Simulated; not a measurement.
Take Te (space group P3_121, No. 152; a = 4.6235 Å, c = 5.9044 Å; made of chains) as the base.

Level of theory: r2SCAN, PAW, 500 eV (spin-orbit coupling left out), earlier PAW set.

Before the change:

```
Item                                      Result
-------------------  ---------------------------
Electron mass        0.088, 0.11, 0.11 mₑ (at H)
Pressure                                0.00 GPa
Smallest direct gap                      0.59 eV
```

One thing is altered: the cell is scaled by 1.0250 in all directions; the atoms relax in the strained cell.

**Question.** Estimate the effect on the largest internal atomic displacement, electron mass, pressure and smallest direct gap.

**Answer.** The largest internal atomic displacement amounts to 0.062 Å; the electron mass (principal values) changes from 0.088, 0.11, 0.11 mₑ (at H) to 0.096, 0.13, 0.13 mₑ (at H); the pressure (mean of the normal stresses, compression positive) goes from zero to -1.18 GPa; the smallest direct gap drops by 0.04 eV, from 0.59 eV to 0.55 eV.

With Te present, leaving out spin-orbit coupling can change the band edges. Masses are band curvatures over ±0.01 Å⁻¹ around the edge. No phonon test of stability was made. No dispersion term is included, though the crystal is made of layers, chains or molecules, so its spacings can come out too wide.
